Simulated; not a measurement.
The reference is ZrN in the rock salt structure (space group Fm-3m, No. 225; a = 4.5956 Å; relaxed with 0.1 eV smearing). Axes: x, y, z lie along the cube axes.

The values are results of PBE, PAW, 420 eV (spin-orbit coupling left out), earlier PAW set, not measurements.

A first run, uniaxial strain ε_yy = +2.16 %, gives secant values C11 ≈ 460 GPa and C12 ≈ 100 GPa from its stress. A second run applies biaxial strain +0.84 %, plane normal [001], relaxed out of plane.

Task: What does linear elasticity predict for −ε⊥/ε∥ in the second run, and what does the run give?

Result: Linear elasticity: 2 C12/C11 = 0.43. The run gives 0.41; any difference comes from nonlinear terms at these strains and numerical noise.

Whether these cells are dynamically stable was not tested. All final runs are without spin polarisation.
